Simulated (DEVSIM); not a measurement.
Structure: Ru/Ta2O5/p-Si capacitor, at 300 K.

Layer 1 from the left is Ta2O5, thickness (nm) 17.0. Layer 2 from the left is Si, thickness (nm) 11000, Na (cm⁻³) 2.9e15.

Metal gate on the left, work function 4.7 eV. Fixed charge at the semiconductor interface 6.1e11 cm⁻² (in units of +e); interface traps 1.6e10 cm⁻² eV⁻¹, uniform in energy, neutral level at 0.5 of the gap above the valence band.

Constants are typed, rounded textbook-type inputs, not results; the design itself was drawn at random and stands for no fabricated device. Values at 300 K.

Ta2O5: gap (eV) 4.4, affinity (eV) 3.3, permittivity 24. Si: gap (eV) 1.124, affinity (eV) 4.05, permittivity 11.7, Nc (cm⁻³) 2.86e19, Nv (cm⁻³) 3.1e19.

DEVSIM, 1D Poisson equation in equilibrium, Boltzmann statistics, complete ionisation; no quantum confinement or tunnelling. Metal contacts follow the ideal Schottky-Mott rule: no Fermi-level pinning, no interface dipoles.

**Question.** What does the simulation give for the flat-band voltage, the minimum of the low-frequency capacitance?

**Answer.** flat-band voltage -0.31 V; minimum of the low-frequency capacitance 0.0248 μF/cm².
